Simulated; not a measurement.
Here is the system:

```xyz
12
Lattice="4.8625 0.0000 0.0000 0.0000 4.8625 0.0000 0.0000 0.0000 4.8625" Properties=species:S:1:pos:R:3 pbc="T T T"
Ir     2.4312     2.4312     0.0000
Ir     0.0000     2.4312     2.4312
Ir     0.0000     0.0000     0.0000
Ir     2.4312     0.0000     2.4312
O      0.7328     4.1297     1.6985
O      4.1297     0.7328     3.1640
O      1.6985     0.7328     4.1297
O      3.1640     4.1297     0.7328
O      3.1640     3.1640     3.1640
O      1.6985     1.6985     1.6985
O      4.1297     1.6985     0.7328
O      0.7328     3.1640     4.1297
```

All values below come from PBEsol, DFPT electron-phonon coupling, linearised Boltzmann equation (plane waves, PAW, scalar-relativistic). How the cell was made: relaxed with this functional, without spin-orbit coupling.

### Question
Predict the intrinsic resistivity at 300 K.

### Answer
18.9 μΩ·cm.

### Question
How long is the mean free path there?

### Answer
5.1 nm, weighted by the current that each state carries. Wires not much wider than this gain resistivity from their walls.

A metal at this level (no band gap). Only scattering by harmonic phonons is included (no impurities, grain boundaries, electron-electron scattering or thermal expansion). Spin-orbit coupling is left out, which matters with elements this heavy. The run warned that the eigensolver left some states short of its tolerance. Halving the electron mesh (20x20x20) moves the resistivity by up to 6 % at 300 K, the mean free path by up to 3 %. Smearing 0.20 eV; phonons on a 3x3x3 q mesh, which this run doesn't test.

IrO2 (Pa-3) is not the form stable at room temperature and pressure; it is a metastable, high-pressure, high- or low-temperature or hypothetical form.
